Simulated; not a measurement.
```
CELL_PARAMETERS angstrom
      3.94120     0.00000     0.00000
      0.00000     3.94120     0.00000
      0.00000     0.00000    44.71945
ATOMIC_POSITIONS crystal
  Ba 0.00000 0.00000 0.00290
  O  0.50000 0.50000 0.99182
  Ba 0.50000 0.50000 0.06870
  O  0.00000 0.00000 0.06647
  Ba 0.00000 0.00000 0.13005
  O  0.50000 0.50000 0.12666
  Ba 0.50000 0.50000 0.19241
  O  0.00000 0.00000 0.19068
  Ba 0.00000 0.00000 0.25415
  O  0.50000 0.50000 0.25285
  Ba 0.50000 0.50000 0.31602
  O  0.00000 0.00000 0.31572
  Ba 0.00000 0.00000 0.37779
  O  0.50000 0.50000 0.37809
  Ba 0.50000 0.50000 0.43966
  O  0.00000 0.00000 0.44096
  Ba 0.00000 0.00000 0.50139
  O  0.50000 0.50000 0.50313
  Ba 0.50000 0.50000 0.56376
  O  0.00000 0.00000 0.56715
  Ba 0.00000 0.00000 0.62511
  O  0.50000 0.50000 0.62733
  Ba 0.50000 0.50000 0.69091
  O  0.00000 0.00000 0.70198
  Sc 0.00000 0.00000 0.74867
  As 0.50000 0.50000 0.75784
  Sc 0.50000 0.50000 0.81789
  As 0.00000 0.00000 0.81472
  Sc 0.00000 0.00000 0.87592
  As 0.50000 0.50000 0.87909
  Sc 0.50000 0.50000 0.94514
  As 0.00000 0.00000 0.93597
```

The numbers are results of PBE (plane waves to 420 eV, PAW), not measurements. Spin–orbit coupling is left out. Its k-point mesh 9×9×1, Fermi–Dirac width 0.05 eV.

Question: This cell holds two materials in layers. Name them, and give its gap.

Answer: A (001) superlattice of 12 layers of BaO and 4 of ScAs (both in the rock salt type), in-plane lattice that of BaO; the cell holds Ba12O12Sc4As4 (ScAs held in this type, which need not be the stable form).
- strain of bulk ScAs held on this lattice, in plane and along the normal: +1.64 %, then -0.57 %
- PBE gap of the superlattice by band count: none or nearly none, so that it is metallic at this level
- band offsets: not given, since the middle of a layer isn't like its bulk (the averaged potential bends, or planes rumple or pair)
